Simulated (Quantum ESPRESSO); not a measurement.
Output of a Quantum ESPRESSO run (abridged):

```
     Message from routine setup:
     using ibrav=0 with symmetry is DISCOURAGED, use correct ibrav instead
     G-vector sticks info
     --------------------
     sticks:   dense  smooth     PW     G-vecs:    dense   smooth      PW
     Sum        2083    1663    475                62871    45143    6855

     bravais-lattice index     =            0
     lattice parameter (alat)  =      12.3228  a.u.
     unit-cell volume          =    1323.1760 (a.u.)^3
     number of atoms/cell      =           14
     number of atomic types    =            3
     number of electrons       =       124.00
     number of Kohn-Sham states=           74
     kinetic-energy cutoff     =      40.0000  Ry
     charge density cutoff     =     200.0000  Ry
     scf convergence threshold =      1.0E-10
     mixing beta               =       0.7000
     number of iterations used =            8  plain     mixing
     Exchange-correlation= SLA  PW   PSX  PSC
                           (   1   4  10   8   0   0   0)

     crystal axes: (cart. coord. in units of alat)
               a(1) = (   0.000000   0.707107   0.707107 )
               a(2) = (   0.707107   0.000000   0.707107 )
               a(3) = (   0.707107   0.707107   0.000000 )

     reciprocal axes: (cart. coord. in units 2 pi/alat)
               b(1) = ( -0.707107  0.707107  0.707107 )
               b(2) = (  0.707107 -0.707107  0.707107 )
               b(3) = (  0.707107  0.707107 -0.707107 )

     ./cd_pbesol_v1.uspp.F.UPF
     Pseudo is Ultrasoft + core correction, Zval = 12.0
     Using radial grid of  889 points,  6 beta functions with:
     Q(r) pseudized with  6 coefficients,  rinner =    1.000   1.000   1.000
                                                       1.000   1.000

     ./in_pbesol_v1.4.uspp.F.UPF
     Pseudo is Ultrasoft + core correction, Zval = 13.0
     Using radial grid of  889 points,  6 beta functions with:
   [... lines left out ...]
        11        O      tau(  11) = (   1.2186985   0.9026218   0.9026218  )
        12        O      tau(  12) = (   0.5490684   0.5490684   0.5490684  )
        13        O      tau(  13) = (   0.9026218   1.2186985   0.9026218  )
        14        O      tau(  14) = (   0.8651451   0.8651451   0.5490684  )

     number of k points=     6  Gaussian smearing, width (Ry)=  0.0007
                       cart. coord. in units 2pi/alat
        k(    1) = (   0.1178511   0.1178511   0.1178511), wk =   0.1481481
        k(    2) = (  -0.3535534  -0.3535534   0.5892557), wk =   0.4444444
        k(    3) = (  -0.1178511  -0.1178511   0.3535534), wk =   0.4444444
        k(    4) = (  -0.8249579   0.1178511   0.1178511), wk =   0.4444444
        k(    5) = (  -0.5892557   0.3535534  -0.1178511), wk =   0.4444444
        k(    6) = (  -0.3535534  -0.3535534  -0.3535534), wk =   0.0740741

     Dense  grid:    62871 G-vectors     FFT dimensions: (  60,  60,  60)

     Smooth grid:    45143 G-vectors     FFT dimensions: (  60,  60,  60)

     Initial potential from superposition of free atoms

     starting charge     116.9999, renormalised to     124.0000

     negative rho (up, down):  4.817E-02 0.000E+00
     Self-consistent Calculation

     iteration #  1     ecut=    40.00 Ry     beta= 0.70
     Davidson diagonalization with overlap
     ethr =  1.00E-02,  avg # of iterations =  2.3

     negative rho (up, down):  4.288E-02 0.000E+00

     total energy              =   -1017.83802108 Ry
     estimated scf accuracy    <       4.56814368 Ry

     iteration #  2     ecut=    40.00 Ry     beta= 0.70
     Davidson diagonalization with overlap
     ethr =  3.68E-03,  avg # of iterations =  2.5

     negative rho (up, down):  4.586E-02 0.000E+00

     total energy              =   -1018.99728787 Ry
     estimated scf accuracy    <       3.91232393 Ry

     iteration #  3     ecut=    40.00 Ry     beta= 0.70
     Davidson diagonalization with overlap
     ethr =  3.16E-03,  avg # of iterations =  2.0

     negative rho (up, down):  4.646E-02 0.000E+00

     total energy              =   -1019.87229363 Ry
     estimated scf accuracy    <       0.20362687 Ry

   [... 6 blocks of this kind left out ...]

     iteration # 10     ecut=    40.00 Ry     beta= 0.70
     Davidson diagonalization with overlap
     ethr =  2.99E-11,  avg # of iterations =  4.0

     negative rho (up, down):  4.659E-02 0.000E+00

     total energy              =   -1019.90954041 Ry
     estimated scf accuracy    <          4.5E-10 Ry

     iteration # 11     ecut=    40.00 Ry     beta= 0.70
     Davidson diagonalization with overlap
     ethr =  3.60E-13,  avg # of iterations =  6.3

     negative rho (up, down):  4.659E-02 0.000E+00
     End of self-consistent calculation

          k = 0.1179 0.1179 0.1179 (  5684 PWs)   bands (ev):

    -9.6035  -9.0217  -8.9948  -8.9948  -8.7788  -8.5285  -8.5285  -8.5181
    -4.5865  -4.5637  -4.5637  -4.3483  -4.3414  -4.3414  -4.3390  -4.3039
    -4.3039  -4.1932  -4.1932  -4.1088  -4.0832  -4.0832  -3.9741  -3.9741
    -3.9514  -3.3443  -3.3443  -3.2716   1.6136   1.6324   1.6324   1.7349
     1.7357   1.7357   1.8243   1.8243   1.9319   1.9319   2.9037   2.9720
     2.9720   3.1185   3.3046   4.3609   4.3609   5.4476   5.5978   5.5978
     5.9014   5.9014   5.9776   6.5923   7.1400   7.1400   7.2072   7.3481
     7.3481   7.4434   7.4434   7.4893   7.5868   7.5868   9.2178  12.6411
    13.4051  13.4146  13.4146  13.4667  13.9635  13.9635  14.8139  16.0552
    16.0552  16.2575

          k =-0.3536-0.3536 0.5893 (  5654 PWs)   bands (ev):

    -9.4142  -9.0315  -8.9333  -8.9013  -8.8785  -8.6733  -8.6470  -8.5904
    -4.4823  -4.4812  -4.4748  -4.3448  -4.3340  -4.2786  -4.2503  -4.2483
    -4.2279  -4.2047  -4.1606  -4.1167  -4.0979  -4.0877  -4.0381  -4.0002
    -3.8872  -3.6752  -3.5309  -3.3247   1.4020   1.5310   1.5982   1.6146
     1.7343   1.7545   1.8235   1.8353   1.8861   1.8885   3.0633   3.3322
     3.4992   3.8342   4.1837   4.4836   4.5564   5.0255   5.2261   5.4502
     5.6551   5.8146   5.8835   6.2586   6.5476   6.6076   6.8397   6.9980
     7.0553   7.1781   7.2009   7.4049   7.4338   7.6255  10.9164  12.2199
    13.1702  13.7014  13.9301  14.3555  14.8276  15.1511  15.4877  15.9270
    16.5489  16.9582

   [... 4 blocks of this kind left out ...]

     the Fermi energy is     8.8064 ev

!    total energy              =   -1019.90954041 Ry
     estimated scf accuracy    <          1.3E-11 Ry
     smearing contrib. (-TS)   =      -0.00000000 Ry
     internal energy E=F+TS    =   -1019.90954041 Ry

     The total energy is F=E-TS. E is the sum of the following terms:
     one-electron contribution =    -286.90957379 Ry
     hartree contribution      =     249.07014387 Ry
     xc contribution           =    -285.94917515 Ry
     ewald contribution        =    -696.12093534 Ry

   [... lines left out ...]
     atom    3 type  2   force =     0.00000000   -0.00000000    0.00000000
     atom    4 type  2   force =     0.00000000   -0.00000000   -0.00000000
     atom    5 type  2   force =     0.00000000    0.00000000    0.00000000
     atom    6 type  2   force =     0.00000000   -0.00000000   -0.00000000
     atom    7 type  3   force =     0.00006903    0.00006903    0.00006903
     atom    8 type  3   force =    -0.00006903    0.00006903    0.00006903
     atom    9 type  3   force =    -0.00006903   -0.00006903    0.00006903
     atom   10 type  3   force =     0.00006903   -0.00006903    0.00006903
     atom   11 type  3   force =     0.00006903   -0.00006903   -0.00006903
     atom   12 type  3   force =    -0.00006903   -0.00006903   -0.00006903
     atom   13 type  3   force =    -0.00006903    0.00006903   -0.00006903
     atom   14 type  3   force =     0.00006903    0.00006903   -0.00006903

     Total force =     0.000338     Total SCF correction =     0.000002

     negative rho (up, down):  4.659E-02 0.000E+00
          total   stress  (Ry/bohr**3)                   (kbar)     P=      -22.16
  -0.00015067   0.00000000   0.00000000          -22.16        0.00        0.00
   0.00000000  -0.00015067   0.00000000            0.00      -22.16        0.00
   0.00000000   0.00000000  -0.00015067            0.00        0.00      -22.16

   JOB DONE.
```

Question: Reconstruct the input of this run.

Answer: Other spellings and defaults could give the same log, and not every line can be read from it. The input that was run (DFT, PBEsol, plane waves, GBRV 1.5 ultrasoft (PBESOL) pseudopotentials):

```fortran
&CONTROL
 calculation = 'scf'
 prefix = 'run'
 outdir = './out'
 pseudo_dir = './'
 tprnfor = .true.
 tstress = .true.
/
&SYSTEM
 ibrav = 0
 nat = 14
 ntyp = 3
 ecutwfc = 40
 ecutrho = 200
 occupations = 'smearing'
 smearing = 'gauss'
 degauss = 0.000734986
/
&ELECTRONS
 conv_thr = 1.0d-10
/
ATOMIC_SPECIES
Cd   112.4140  cd_pbesol_v1.uspp.F.UPF
In   114.8180  in_pbesol_v1.4.uspp.F.UPF
O     15.9990  o_pbesol_v1.2.uspp.F.UPF
ATOMIC_POSITIONS {crystal}
Cd    0.2500000000    0.2500000000    0.2500000000
Cd    0.0000000000    0.0000000000    0.0000000000
In    0.1250000000    0.6250000000    0.6250000000
In    0.6250000000    0.6250000000    0.1250000000
In    0.6250000000    0.1250000000    0.6250000000
In    0.6250000000    0.6250000000    0.6250000000
O     0.8617500000    0.8617500000    0.8617500000
O     0.8352500000    0.3882500000    0.3882500000
O     0.8617500000    0.8617500000    0.4147500000
O     0.3882500000    0.8352500000    0.3882500000
O     0.4147500000    0.8617500000    0.8617500000
O     0.3882500000    0.3882500000    0.3882500000
O     0.8617500000    0.4147500000    0.8617500000
O     0.3882500000    0.3882500000    0.8352500000
K_POINTS {automatic}
3 3 3  1 1 1
CELL_PARAMETERS {angstrom}
   0.0000000000     4.6110200000     4.6110200000
   4.6110200000     0.0000000000     4.6110200000
   4.6110200000     4.6110200000     0.0000000000
```

The starting cell comes from a database of computed structures (which also holds hypothetical and non-ambient phases and stackings), without a prior relaxation at this level.
